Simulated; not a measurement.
Consider a (001) superlattice of 2 double layers of ZnS and 16 of ZnSe (both in the zinc blende type), in-plane lattice that of ZnSe; the cell holds Zn18S2Se16.

Computed with PBE (plane waves to 420 eV, PAW). Scalar-relativistic, without spin–orbit coupling; PBE gaps are too small against experiment. Its k-point mesh 6×6×1, Fermi–Dirac width 0.01 eV.

Task: Predict its period and gap.

Result: 
- period: 50.94 Å
- in-plane lattice vector: 4.054 Å
- strain of bulk ZnS held on this lattice, in plane and along the normal: +5.32 %, then -6.40 %
- PBE gap of the superlattice over the mesh and listed points off it: 1.19 eV
